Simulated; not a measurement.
B4C (Cm, No. 8, 15 atoms in the cell; start mp-1238815) was calculated with dielectric-dependent PBEsol hybrid (PAW).

Run with plane-wave cutoff 460 eV, 4×4×4 k mesh, Fermi–Dirac smearing 0.01 eV, exact-exchange fraction 0.140 as found, scalar-relativistic PAW data made under PBE.

The cell is the one relaxed with PBEsol. Conventional cell: a = 8.7421 Å, b = 5.5796 Å, c = 5.0277 Å, α = 90.00°, β = 118.74°, γ = 90.00°.

```xyz
15
Lattice="4.3710 -2.7898 0.0050 4.3710 2.7898 0.0050 -2.4227 0.0000 4.4055" Properties=species:S:1:pos:R:3 pbc="T T T"
B      2.2678     0.0000     3.6983
B      4.6228    -0.8978     2.1388
B      4.6228     0.8978     2.1388
B      1.6741     0.9066     2.2301
B      1.6741    -0.9066     2.2301
B      2.2461     0.0000     0.7999
B      4.0615     0.0000     3.5838
B      3.1885    -1.4199     3.0677
B      3.1885     1.4199     3.0677
B      3.1169     1.4330     1.3208
B      3.1169    -1.4330     1.3208
B     -2.3898     0.0000     4.3521
C      3.9745     0.0000     0.7790
C     -1.0370     0.0000     3.8837
C      7.4290     0.0000     0.4654
```

Q: List the 37 lowest band energies at Γ above −25 eV (eV, relative to the valence band maximum), grouping those that round alike.

A: At Γ: -17.26, -13.93, -12.92, -11.81, -11.16, -10.70, -9.25, -8.46, -8.05, -7.35, -7.29, -6.36, -6.12, -5.98, -5.81, -3.37, -2.91, -2.44, -1.86, -1.73, -1.17, -1.10, -0.83, -0.29, 5.98, 6.30 (×2), 6.75, 7.21, 8.03, 8.20, 8.50, 8.81, 8.82, 9.83, 9.98, 10.45.

Note: the run warned that its exchange threshold was loose for the stress; cell and atoms aren't relaxed at this level (largest force component 0.17 eV/Å, pressure -1.7 GPa).

A start named mp-… is a Materials Project structure, which need not be a measured phase.

The program is a quantum-chemistry and plane-wave code.
